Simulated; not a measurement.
MgH2 (rutile type), cell Mg24H48, at 300 K and a fixed volume of 10.28 Å³/atom (total pressure 1.0 GPa in the classical run, on this k-sampling), with masses H 2.014 u (other elements natural). These are PBE (plane waves, PAW) values and carry that method's errors. k-points: Γ only. The nuclei were sampled twice by Langevin dynamics: as classical particles (1.8 ps), and as quantum particles by path-integral MD with a ring of 8 beads (0.5 ps). The classical run's thermal shifts were scaled from its mean of 297 K to the target. k_BT = 25.9 meV.

Question: Are classical nuclei good enough here for the energy, the pressure and the atoms' spread?

Answer: The quantum kinetic energy is 1.58 times 3k_BT/2; the total energy differs by +45 ± 1 meV/atom and the pressure by +0.68 ± 0.04 GPa. U_iso of H goes from 0.013 Å² to 0.018 Å²; U_iso of Mg comes out at 0.0079 Å² (classical) and 0.0069 Å² (quantum), but this fall is noise of the short sampling, since quantum motion should not narrow the atoms' spread. Classical nuclei miss much here.
